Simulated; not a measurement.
The parent structure is KI in the rock salt structure (space group Fm-3m, No. 225; a = 7.0056 Å). Axes: x, y, z lie along the cube axes.

Calculations: unnamed code, PBEsol, PAW, cutoff 420 eV, no spin-orbit coupling.

Strains are applied to the cell and any free atomic positions relax; under biaxial strain the out-of-plane vector relaxes too.

One change was made to it. Results:

| quantity | base | after |
|---|---|---|
| valence-band top at Γ (three highest levels, from the VBM) | 0.00, 0.00, 0.00 eV | 0.00, -0.07, -0.07 eV |
| valley order (the lowest conduction-band minima on the path, energy above the VBM, named in the base's zone) | Γ 3.87 eV; X along ⟨100⟩ 4.79 eV | Γ 3.80 eV; X along ⟨100⟩ 4.76 eV |
| energy relative to the base (free energy F) | 0 meV/atom | +0.6 meV/atom |

### Question
Which of these changes matches the shifts?
(A) biaxial strain +2.50 %, plane normal [111], relaxed out of plane
(B) biaxial strain −2.50 %, plane normal [111], relaxed out of plane
(C) biaxial strain +1.25 %, plane normal [111], relaxed out of plane
(D) biaxial strain −2.08 %, plane normal [111], relaxed out of plane

### Answer
C, biaxial strain +1.25 %, plane normal [111], relaxed out of plane. For comparison, the valley order in the other runs: biaxial strain +2.50 %, plane normal [111], relaxed out of plane gives Γ 3.73 eV; X along ⟨100⟩ 4.73 eV; biaxial strain −2.50 %, plane normal [111], relaxed out of plane gives Γ 3.85 eV; X along ⟨100⟩ 4.69 eV; biaxial strain −2.08 %, plane normal [111], relaxed out of plane gives Γ 3.86 eV; X along ⟨100⟩ 4.71 eV.

With I present, leaving out spin-orbit coupling can change the band edges. The levels and masses belong to the bands next to the band gap. Stability against distortions was not tested.
